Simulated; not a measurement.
## O on the (100) surface of silicon (2x1 dimers with OH on every atom; a constructed slab, bottom: monofluoride dimers), one in a cell of 60 Å², started at the site 'top H #2'

All values below come from PBE (plane waves to 420 eV, PAW).

Set-up: 45 atoms, 13.0 Å thick at the start with caps and adatoms under the adsorbate (thin: gaps and levels are the slab's own); mesh 3x3x1; 0.01 eV smearing; dipole correction on; 20 atoms held, the rest relaxed; symmetry of the start imposed; spin-polarised, no spin-orbit, no U, no dispersion correction. The starting moment vanished. At the end it is bonded to a surface O (1.48 Å) and to H (0.98 Å), as in a hydroperoxide. In PBE this state lies 0.88 eV over the lowest of the starts that converged ('bridge H-H (span 3.9 Å)', where the adsorbate took 2 H from the surface and left as H2O).

```yaml
energy of the end state, in which the adsorbate went in between O and H of a surface OH, giving Si–O–O–H, against ½ O2(g): 1.20 eV
change_of_the_step_from_the_bottom_to_the_top_vacuum_level_against_the_clean_slab: 0.66 eV
energy_released_by_relaxation: 3.99 eV
height of the binding atom over the mean of the host atoms within 0.3 Å of the top one: 0.136 Å
magnetic_moment_of_the_cell: 0.00 μB
largest_move_of_a_host_atom: 0.86 Å
```

A negative adsorption energy means that the adsorbate is more stable on the surface than in its reference.
